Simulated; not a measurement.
Effect of biaxial strain +1.82 %, plane normal [001] on B

The reference is a hypothetical metallic crystal of B (space group Cmce, No. 64; a = 2.925 Å, b = 5.306 Å, c = 3.249 Å), not the icosahedral, semiconducting boron known at ambient pressure. Axes: x, y, z lie along a, b, c of the conventional cell.

Perturbation: tensile biaxial strain of 1.82 % in the plane normal to [001], as in epitaxy on a mismatched substrate; the out-of-plane cell vector and the atoms relax.

The values are results of PBEsol (PAW, scalar-relativistic without spin-orbit coupling), not measurements. Γ-centred 13×13×10 mesh, Fermi–Dirac width 0.05 eV.

- Volume per atom: 6.52 Å³ (base 6.30 Å³)
- Space group: Cmce (No. 64) (base Cmce (No. 64))
- Shortest interatomic distance: 1.782 Å (base 1.758 Å)
- Pressure: -8.5 GPa (base 0.0 GPa)
- Band gap: zero (base zero)
- Out-of-plane strain: -0.29 % (rough)
- Mean in-plane stress (compression positive): -12.8 GPa (rough)

For a metal this mesh is rough: anisotropic stresses are uncertain by several tenths of a GPa, and small strain energies follow. Each relaxation kept the symmetry of its starting cell; stability was not tested.
